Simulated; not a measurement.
Base system: AgRhO2 (space group R-3m, No. 166; a = 3.053 Å, c = 18.577 Å (hexagonal axes); a cell from a computed database, its experimental status unchecked). Axes: x lies along a and z along c of the hexagonal cell.

One thing is altered: biaxial strain −0.15 %, plane normal [001], relaxed out of plane (Cartesian); in-plane vectors clamped, the third vector and the atoms free.

Levels (PAW): PBEsol (420 eV, no SOC); PBEsol+SOC (420 eV, spin-orbit coupling included).

The geometry is relaxed with PBEsol.

| Item | Value |
|---|---|
| PBEsol pressure | 0.23 GPa |
| PBEsol band gap | 0.42 eV |
| PBEsol smallest direct gap | 0.67 eV |

How does going to PBEsol+SOC change the pressure, band gap and smallest direct gap?

The pressure grows by 0.12 GPa to 0.35 GPa; the band gap rises by 0.01 eV (0.42 eV → 0.43 eV); the smallest direct gap grows by 0.02 eV to 0.69 eV.

Single points use the geometry relaxed with PBEsol. The spin-orbit shifts are approximate. Stability against distortions was not tested.
